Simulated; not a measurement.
Cell and atoms of molten In$_{9}$Ga$_{9}$Zn$_{9}$O$_{35}$H$_{2}$: The frame is taken from the liquid, at a set temperature of 2300 K (mean kinetic temperature of the stretch 2451 K), run with the CHGNet potential and a short-range wall. O atoms were pushed apart under 1.9 Å during the dynamics, to hinder bonds among them. The volume is set by the preparation, not predicted. It is a model cell: composition and starting density were chosen by hand, and all elements were melted together. Formal charges leave 4 electrons over. The stretch lasted under a few ps.

```
Ga9In9Zn9H2O35
1.0
    9.25172     0.00000     0.00000
    0.00000     9.25172     0.00000
    0.00000     0.00000     9.25172
In Ga Zn O H
9 9 9 35 2
Direct
  0.76093   0.38250   0.40777
  0.08121   0.82935   0.43505
  0.07386   0.82895   0.82242
  0.62793   0.98592   0.05758
  0.82059   0.66815   0.05454
  0.95329   0.51257   0.78804
  0.27520   0.11497   0.71549
  0.15635   0.47282   0.43534
  0.82437   0.90597   0.68585
  0.75780   0.72046   0.41224
  0.52103   0.35648   0.93010
  0.65951   0.53689   0.70537
  0.39987   0.66663   0.00374
  0.76436   0.22149   0.75832
  0.35199   0.46408   0.68557
  0.86847   0.30079   0.07368
  0.96328   0.17202   0.51505
  0.30669   0.09979   0.02992
  0.18589   0.39441   0.98899
  0.39931   0.22300   0.40335
  0.11414   0.14313   0.29691
  0.42307   0.88662   0.36905
  0.42225   0.82789   0.69355
  0.62443   0.02990   0.48874
  0.17015   0.68646   0.19058
  0.92065   0.99311   0.15512
  0.48119   0.49388   0.27684
  0.58411   0.82260   0.51487
  0.61884   0.54797   0.45730
  0.23979   0.22337   0.15004
  0.37626   0.71094   0.22587
  0.39230   0.44213   0.05806
  0.77569   0.50035   0.18924
  0.03506   0.25571   0.92825
  0.95282   0.47182   0.01390
  0.13460   0.24853   0.49719
  0.03060   0.79199   0.10922
  0.73563   0.17816   0.55147
  0.50262   0.62808   0.76834
  0.21550   0.84806   0.64545
  0.94101   0.26483   0.28462
  0.38162   0.40286   0.49897
  0.22542   0.93361   0.28724
  0.75028   0.37612   0.89987
  0.82625   0.11166   0.00578
  0.30756   0.32931   0.82432
  0.77449   0.68443   0.79034
  0.76038   0.79882   0.25124
  0.49239   0.16190   0.01383
  0.02968   0.60635   0.34484
  0.91130   0.71609   0.54051
  0.56471   0.77139   0.98990
  0.14743   0.52289   0.64413
  0.22913   0.95788   0.90153
  0.57866   0.31324   0.24691
  0.85061   0.43529   0.60955
  0.92193   0.99822   0.40479
  0.95165   0.13012   0.71964
  0.56095   0.34187   0.72358
  0.20180   0.65152   0.94611
  0.64277   0.03302   0.74299
  0.57049   0.03799   0.29411
  0.07746   0.19250   0.86537
  0.65041   0.23073   0.26936
```

Calculation: PBE, scalar-relativistic without spin-orbit coupling (plane waves to 420 eV, PAW). Sampling: the zone centre alone; Fermi-Dirac width 0.1 eV; no spin polarisation.

Task: What static pressure (without the ions' kinetic part) does the frame have on this sampling and cutoff?

Result: 4.03 GPa

Task: List the forces that the calculation returns.

Result: 
| atom | Fx | Fy | Fz |
|---|---|---|---|
| In1 | 0.31 | 0.67 | -1.21 |
| In2 | -0.06 | -0.14 | 0.60 |
| In3 | 0.07 | -1.71 | 1.75 |
| In4 | -0.44 | -0.53 | 0.32 |
| In5 | -0.01 | 0.25 | 1.21 |
| In6 | 1.68 | -0.01 | -0.30 |
| In7 | 0.48 | 0.12 | -1.48 |
| In8 | 0.87 | -2.30 | 0.47 |
| In9 | -0.63 | -0.93 | 0.60 |
| Ga10 | -1.97 | -2.70 | 3.12 |
| Ga11 | 0.38 | -1.69 | -0.42 |
| Ga12 | 1.13 | -1.44 | -2.19 |
| Ga13 | -0.62 | -0.54 | 0.58 |
| Ga14 | -1.45 | -0.50 | -0.59 |
| Ga15 | 0.00 | 0.98 | 0.65 |
| Ga16 | -0.27 | 1.68 | 0.57 |
| Ga17 | -3.88 | -1.58 | 1.21 |
| Ga18 | -0.11 | -2.04 | -0.88 |
| Zn19 | -0.48 | 0.84 | 0.59 |
| Zn20 | 0.91 | -0.85 | -0.73 |
| Zn21 | 1.19 | -0.65 | -0.75 |
| Zn22 | -0.07 | -0.83 | -1.55 |
| Zn23 | 1.07 | -1.00 | -0.40 |
| Zn24 | 0.11 | -0.54 | 0.64 |
| Zn25 | 0.96 | -0.61 | -0.39 |
| Zn26 | 0.40 | -1.95 | 0.79 |
| Zn27 | 0.21 | 1.89 | 0.02 |
| O28 | -0.89 | 0.80 | 0.51 |
| O29 | 0.99 | 1.16 | 0.30 |
| O30 | -1.25 | 1.18 | 2.23 |
| O31 | 0.51 | -1.98 | -0.02 |
| O32 | 1.40 | 2.75 | 0.46 |
| O33 | -1.22 | -1.41 | 1.27 |
| O34 | 0.09 | 2.40 | 2.24 |
| O35 | 3.16 | 3.15 | -0.71 |
| O36 | 2.19 | 0.09 | -0.61 |
| O37 | -3.78 | 2.94 | -1.75 |
| O38 | 1.90 | 2.67 | -1.79 |
| O39 | -4.69 | 0.05 | -0.36 |
| O40 | 0.70 | 0.07 | -1.80 |
| O41 | -0.98 | 0.28 | -0.87 |
| O42 | -0.89 | 0.58 | -2.08 |
| O43 | -0.16 | 1.21 | 1.34 |
| O44 | -1.59 | -1.46 | 0.24 |
| O45 | -1.04 | -1.70 | 1.64 |
| O46 | -0.27 | -1.19 | 0.14 |
| O47 | 1.53 | -0.69 | 1.35 |
| O48 | 0.20 | 2.39 | -5.05 |
| O49 | 0.40 | -0.56 | -1.17 |
| O50 | 0.54 | 1.41 | -2.10 |
| O51 | -0.89 | 2.09 | 0.90 |
| O52 | 1.02 | 1.61 | 0.47 |
| O53 | 1.00 | 0.55 | 2.38 |
| O54 | 2.54 | 3.26 | 1.65 |
| O55 | 0.86 | -1.97 | 1.47 |
| O56 | -0.61 | -0.65 | 0.92 |
| O57 | 1.25 | 0.15 | 0.22 |
| O58 | 0.02 | -0.99 | -1.29 |
| O59 | -0.19 | 1.25 | 0.17 |
| O60 | 1.21 | -0.43 | -0.14 |
| O61 | 0.37 | -0.65 | 1.29 |
| O62 | -1.37 | -0.14 | -0.97 |
| H63 | 0.28 | -2.54 | -1.87 |
| H64 | -2.13 | 0.45 | -0.85 |
(forces in eV/Å)
